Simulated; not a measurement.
Consider CsSnI3 in the cubic perovskite structure (space group Pm-3m, No. 221).

```
CsSnI3
1.0
    6.13052     0.00000     0.00000
    0.00000     6.13052     0.00000
    0.00000     0.00000     6.13052
Cs Sn I
1 1 3
Cartesian
  0.00000   0.00000   0.00000
  3.06526   3.06526   3.06526
  3.06526   0.00000   3.06526
  0.00000   3.06526   3.06526
  3.06526   3.06526   0.00000
```

Cartesian axes are those of the cell as printed.

All numbers come from PBEsol, no spin-orbit coupling.

Strains are applied to the cell and any free atomic positions relax; under biaxial strain the out-of-plane vector relaxes too.

One change was made to it. Results:

The energy increases by 14 meV/atom; the pressure (mean of the normal stresses, compression positive) goes from zero to 1.2 GPa; the band gap changes from 0.10 eV to zero.

### Question
Which of these changes matches the shifts?
(A) biaxial strain −1.20 %, plane normal [001], relaxed out of plane
(B) biaxial strain −3.00 %, plane normal [001], relaxed out of plane
(C) biaxial strain −2.40 %, plane normal [001], relaxed out of plane
(D) biaxial strain −0.60 %, plane normal [001], relaxed out of plane

### Answer
B, biaxial strain −3.00 %, plane normal [001], relaxed out of plane. For comparison, the energy relative to the base in the other runs: biaxial strain −2.40 %, plane normal [001], relaxed out of plane gives +8.8 meV/atom; biaxial strain −0.60 %, plane normal [001], relaxed out of plane gives +0.5 meV/atom; biaxial strain −1.20 %, plane normal [001], relaxed out of plane gives +2.1 meV/atom.

With I present, leaving out spin-orbit coupling can change the band edges. No phonon test of stability was made. All final runs are without spin polarisation. Many cubic perovskites are stable only at high temperature; tilts and polar distortions were not tested. Gaps under 0.05 eV, about the width of the smearing, are given as zero. The zero or small gap of CsSnI3 can change with the level of theory.
